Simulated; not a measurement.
Step 1 of the relaxation of Nb on the Ta site in epsilon TaN, charge 0: positions (Å) and forces (eV/Å). Calculation: PBE, PAW (plane waves to 420 eV). 4×4×4 Γ-centred k-points, no spin polarisation. The relaxation began from host sites. No random moves were made, so the site's symmetry is held.

```
72
Lattice="10.4545 0.0000 0.0000 -5.2273 9.0539 0.0000 0.0000 0.0000 8.7642" Properties=species:S:1:pos:R:3:forces:R:3 pbc="T T T"
Nb     0.0000     0.0000     0.0000    0.0000    0.0000    0.0000
Ta     0.0000     3.0180     1.4607   -0.0253   -0.0129   -0.0635
Ta     2.6136     1.5090     1.4607    0.0014   -0.0284   -0.0635
N     -1.0257     1.7765     0.0000   -0.1027    0.1779    0.0000
N      2.0513     0.0000     0.0000    0.2054    0.0000    0.0000
N      1.5880     2.7505     0.0000   -0.0041   -0.0070    0.0000
Ta     0.0000     0.0000     2.9214    0.0000    0.0000    0.1139
Ta     0.0000     3.0180     4.3821   -0.0052    0.0044    0.0000
Ta     2.6136     1.5090     4.3821    0.0065   -0.0023    0.0000
N     -1.0257     1.7765     2.9214    0.0127   -0.0221    0.0007
N      2.0513     0.0000     2.9214   -0.0255    0.0000    0.0007
N      1.5880     2.7505     2.9214   -0.0070   -0.0122   -0.0022
Ta     0.0000     0.0000     5.8428    0.0000    0.0000   -0.1139
Ta     0.0000     3.0180     7.3035   -0.0253   -0.0129    0.0635
Ta     2.6136     1.5090     7.3035    0.0014   -0.0284    0.0635
N     -1.0257     1.7765     5.8428    0.0127   -0.0221   -0.0007
N      2.0513     0.0000     5.8428   -0.0255    0.0000   -0.0007
N      1.5880     2.7505     5.8428   -0.0070   -0.0122    0.0022
Ta    -2.6136     4.5270     0.0000    0.0017   -0.0030    0.0000
Ta    -2.6136     7.5449     1.4607    0.0014    0.0284   -0.0635
Ta     0.0000     6.0359     1.4607    0.0000    0.0000    0.0020
N     -3.6393     6.3035     0.0000   -0.0041    0.0070    0.0000
N     -0.5623     4.5270     0.0000    0.0112    0.0063    0.0000
N     -1.0257     7.2774     0.0000   -0.0001   -0.0129    0.0000
Ta    -2.6136     4.5270     2.9214   -0.0039    0.0068    0.0024
Ta    -2.6136     7.5449     4.3821    0.0065    0.0023    0.0000
Ta     0.0000     6.0359     4.3821    0.0000    0.0000    0.0000
N     -3.6393     6.3035     2.9214   -0.0070    0.0122   -0.0022
N     -0.5623     4.5270     2.9214    0.0017   -0.0014   -0.0006
N     -1.0257     7.2774     2.9214   -0.0021   -0.0008   -0.0006
Ta    -2.6136     4.5270     5.8428   -0.0039    0.0068   -0.0024
Ta    -2.6136     7.5449     7.3035    0.0014    0.0284    0.0635
Ta     0.0000     6.0359     7.3035    0.0000    0.0000   -0.0020
N     -3.6393     6.3035     5.8428   -0.0070    0.0122    0.0022
N     -0.5623     4.5270     5.8428    0.0017   -0.0014    0.0006
N     -1.0257     7.2774     5.8428   -0.0021   -0.0008    0.0006
Ta     5.2273     0.0000     0.0000   -0.0034    0.0000    0.0000
Ta     5.2273     3.0180     1.4607    0.0000    0.0000    0.0020
Ta     7.8409     1.5090     1.4607    0.0239    0.0154   -0.0635
N      4.2016     1.7765     0.0000   -0.0001    0.0129    0.0000
N      7.2786     0.0000     0.0000    0.0081    0.0000    0.0000
N      6.8152     2.7505     0.0000   -0.0111   -0.0066    0.0000
Ta     5.2273     0.0000     2.9214    0.0079    0.0000    0.0024
Ta     5.2273     3.0180     4.3821    0.0000    0.0000    0.0000
Ta     7.8409     1.5090     4.3821   -0.0012    0.0067    0.0000
N      4.2016     1.7765     2.9214   -0.0021    0.0008   -0.0006
N      7.2786     0.0000     2.9214    0.0140    0.0000   -0.0022
N      6.8152     2.7505     2.9214    0.0003   -0.0022   -0.0006
Ta     5.2273     0.0000     5.8428    0.0079    0.0000   -0.0024
Ta     5.2273     3.0180     7.3035    0.0000    0.0000   -0.0020
Ta     7.8409     1.5090     7.3035    0.0239    0.0154    0.0635
N      4.2016     1.7765     5.8428   -0.0021    0.0008    0.0006
N      7.2786     0.0000     5.8428    0.0140    0.0000    0.0022
N      6.8152     2.7505     5.8428    0.0003   -0.0022    0.0006
Ta     2.6136     4.5270     0.0000    0.0017    0.0030    0.0000
Ta     2.6136     7.5449     1.4607    0.0239   -0.0154   -0.0635
Ta     5.2273     6.0359     1.4607   -0.0253    0.0129   -0.0635
N      1.5880     6.3035     0.0000   -0.0111    0.0066    0.0000
N      4.6650     4.5270     0.0000    0.0112   -0.0063    0.0000
N      4.2016     7.2774     0.0000   -0.1027   -0.1779    0.0000
Ta     2.6136     4.5270     2.9214   -0.0039   -0.0068    0.0024
Ta     2.6136     7.5449     4.3821   -0.0012   -0.0067    0.0000
Ta     5.2273     6.0359     4.3821   -0.0052   -0.0044    0.0000
N      1.5880     6.3035     2.9214    0.0003    0.0022   -0.0006
N      4.6650     4.5270     2.9214    0.0017    0.0014   -0.0006
N      4.2016     7.2774     2.9214    0.0127    0.0221    0.0007
Ta     2.6136     4.5270     5.8428   -0.0039   -0.0068   -0.0024
Ta     2.6136     7.5449     7.3035    0.0239   -0.0154    0.0635
Ta     5.2273     6.0359     7.3035   -0.0253    0.0129    0.0635
N      1.5880     6.3035     5.8428    0.0003    0.0022    0.0006
N      4.6650     4.5270     5.8428    0.0017    0.0014    0.0006
N      4.2016     7.2774     5.8428    0.0127    0.0221   -0.0007
```

The cell's energy here lies 0.005 eV above the relaxed end, reached after 4 steps.
